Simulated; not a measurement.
PbTiO3: finite-temperature simulation (980 K)

System: PbTiO3 (tetragonal perovskite), cell Ti18Pb18O54, started from the crystal, above the temperature where the real material changes phase or loses its order [in the run: it stayed crystalline; mean temperature 966 K (target 980 K); density 6.79 g/cm³, volume +17 % from the start crystal's; cell edges -1, -1, +20 % from the start crystal's; the cell stayed tetragonal and far more elongated than the real tetragonal phase, an elongation that PBE is known to overstate, whereas real PbTiO3 is cubic at this temperature].

Level of theory: PBE (plane waves, PAW).

| Property | Value |
|---|---|
| number of atoms | 90 |
| time step | 1.5 fs; target pressure 0 GPa |
| sampled time | 1.3 ps (NVE); in preparation the cell's angles were held |
| plane-wave cutoff | 420 eV |
| k-points | Γ only |
| Fermi-Dirac width | 0.084 eV |
| spin | not polarised; no spin-orbit coupling |

* **mean temperature**: 966 ± 6 K
* **mean pressure**: -0.10 ± 0.09 GPa
* **volume per atom**: 14.8 Å³
* **density**: 6.79 g/cm³
* **first peak of g(O-O)**: 2.80 Å, height 2.6
* **first peak of g(O-Pb)**: 2.51 Å, height 3.1
* **first peak of g(O-Ti)**: 1.95 Å, height 6.4
* **first minimum of g(O-Ti)**: near 2.7 Å
* **first peak of g(Pb-Pb)**: 3.80 Å, height 3.2
* **first peak of g(Ti-Ti)**: 3.85 Å, height 4.9
* **coordination of O (bonds up to O-Ti 2.66 Å)**: 1.67 (2-fold 67 %, 1-fold 33 %)
* **coordination of Ti (bonds up to O-Ti 2.66 Å)**: 5.00 (5-fold 100 %)
* **Ti-O-Ti angle**: mean 148°, spread 10°, most frequent near 146°
* **O-Ti-O angle**: mean 106°, spread 24°, most frequent near 86°
* **mean vibrational (phonon) frequency**: 8.7 THz
* **list of vibrational (phonon) peaks (above a quarter of the tallest; of peaks within two resolution widths the taller alone)**: 1.8, 9.1, 12.6 THz (resolution 1.5 THz)
* **Kohn-Sham gap at the supercell's Γ point, along the run**: mean 1.99 eV, spread 0.18, from 1.34 to 2.36 eV

Preparation at the same level, by Langevin dynamics: warm 0.06 ps from 1960 to 980 K; settle 0.43 ps at 980 K, volume free; hold 0.09 ps at 980 K. A crystal that survives a few picoseconds in a small periodic cell needn't be the stable phase at this temperature. On the run's last frame a denser k-mesh moved the forces by 0.017 eV/Å rms, the static pressure by -0.05 GPa and the free energy by -2 meV/atom, which is about how far such values are converged. Warnings of the run: stress scf threshold loose, symmetry auto disabled.

Averages come from a short run of a small periodic cell.
